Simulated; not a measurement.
Formation energies of neutral defects against the elements (graphite for carbon, diatomic gases, S8), in 4H silicon carbide (eV), each at one geometry relaxed with PBE and evaluated with PBE, r2SCAN. Cell and caveats: 96-site cell; 2×2×2 shifted k-points; no spin–orbit coupling; no correction for band filling, which touches neutral shallow dopants such as N on the C site, whose extra electron sits in the host's conduction band in a cell this small; flagged in the runs: for some of the defects a host whose relaxation on this sampling wasn't shown to rest, and a strain field that reaches the edge of the cell.

| defect | PBE | r2SCAN |
|---|---|---|
| Ge on the Si site [the Si(k) site] | 1.39 | 1.36 |
| Ge on the Si site [the Si(h) site] | 1.35 | 1.33 |
| Mg on the Si site [the Si(k) site] | 4.38 | 4.39 |
| N on the Si site [the Si(k) site] | 6.00 | 6.49 |
| As on the Si site [the Si(k) site] | 3.65 | 3.91 |
| W on the Si site [the Si(h) site] | 4.52 | 4.43 |
| Al on the C site [the C(h) site] | 7.21 | 7.61 |
| N on the C site [the C(k) site] | 0.30 | 0.46 |
| Sn on the Si site [the Si(k) site] | 2.98 | 2.78 |

PBE less r2SCAN: over the 9 rows with both numbers (drawn at random from the settled rows of this host; unsettled states are left out), mean -0.11 eV, median -0.01 eV, mean size 0.18 eV, from -0.49 to 0.20 eV.
